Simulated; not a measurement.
CsPbCl3 (Pm-3m), the program with r2SCAN with spin-orbit coupling, rigid bands. Band gap 1.18 eV, N_c = 2.42e18 cm⁻³ and N_v = 2.11e18 cm⁻³ at 300 K, conductivity masses of 0.221 mₑ (electrons) and 0.198 mₑ (holes). Take k_BT = 0.02585 eV.

**Question.** A film of it is 3 nm thick. Estimate the confinement energies in an infinite well.

**Answer.** ħ²π²/(2m t²) = 0.376 eV·nm²/(m/mₑ × t²) gives 189 meV for electrons and 211 meV for holes, so the gap would widen to about 1.58 eV. Finite barriers and nonparabolic bands lower this, and with several valleys or bands the heaviest mass along the normal sets the lowest level, not this average.

**Question.** What thermal injection velocity √(2k_BT/πm) limits a ballistic channel?

**Answer.** 1.14e7 cm/s for electrons and 1.21e7 cm/s for holes, a ratio of √(m_h/m_e) = 0.947, for dilute carriers.

**Question.** Find the intrinsic carrier density and the intrinsic Fermi level.

**Answer.** n_i = √(N_c N_v) exp(−E_g/2k_BT) = 2.26e18 × exp(−22.82) = 2.8e8 cm⁻³. The level lies (k_BT/2) ln(N_v/N_c) = -2 meV from mid-gap (positive towards the conduction band). Each 0.1 eV added to the gap lowers n_i by a factor of 6.9.

Rigid bands with the computed gap; masses take one relaxation time for all states.

CsPbCl3 (Pm-3m): a high-temperature phase held by its symmetry.
